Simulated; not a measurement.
Ir: x(Au) = 0.75, 4 atoms, Cmmm

Base system: Ir in the fcc (Cu type) structure (space group Fm-3m, No. 225; a = 3.844 Å).

The other end (x = 1) is Au in the fcc (Cu type) structure (space group Fm-3m, No. 225): 17.54 Å³/atom, gap zero.

One thing is altered: Au replaces 75.0 % of the Ir, ordered in a cell of 4 atoms (starting symmetry Cmmm) and fully relaxed.

The values are results of r2SCAN (plane waves to 500 eV, PAW, without spin-orbit coupling), not measurements. Settings: 10×10×17 k-points, 0.05 eV Fermi–Dirac smearing, for the changed cell.

```csv
quantity,base,changed,shift
volume per atom,14.20 Å³,16.56 Å³,+2.351 Å³
density,22.47 g/cm³,19.64 g/cm³,-2.83 g/cm³
band gap,zero,zero,–
mixing energy (to 0.01 eV only: unlike meshes or grids),–,+0.29 eV/atom,–
deviation of the volume from the linear (Vegard-type) interpolation,–,-0.9 %,–
```

Final structure:

```xyz
4
Lattice="2.9651 -3.9838 0.0000 2.9651 3.9838 0.0000 0.0000 0.0000 2.8031" Properties=species:S:1:pos:R:3 pbc="T T T"
Au     1.4826     1.9919     0.0000
Ir     2.9651     0.0000     1.4015
Au     0.0000     0.0000     1.4015
Au     1.4826    -1.9919     0.0000
```

These are small ordered cells, not random alloys; other orderings at the same x differ. No phonon test of stability was made. All final runs are without spin polarisation. Whether IrAu3 is magnetic at this level was not tested.

The program is a code for electronic structure.
